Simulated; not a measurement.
# Zinc-blende BaTe (model structure)

These are PBE (plane waves, PAW) values and carry that method's errors.

Run with plane-wave cutoff 500 eV, 10×10×10 k mesh, Fermi–Dirac smearing 0.05 eV, scalar-relativistic PAW data made under PBE.

Cell (relaxed at this level):

```
BaTe
1.0
    0.00000     3.91295     3.91295
    3.91295     0.00000     3.91295
    3.91295     3.91295     0.00000
Ba Te
1 1
Direct
  0.00000   0.00000   0.00000
  0.25000   0.25000   0.25000
```

For zinc-blende BaTe (model structure), the band gap is 2.57 eV (on the SCF k mesh).

Note: the relaxation could raise the start's symmetry but not lower it, so the cell can be a saddle point.

Spin–orbit coupling is not included; with these elements it can move the gap by several tenths of an eV or more.

A model structure was made by putting elements into a prototype or built by hand; it is no filed structure, need not be a known phase, and can be a saddle point held by its symmetry.
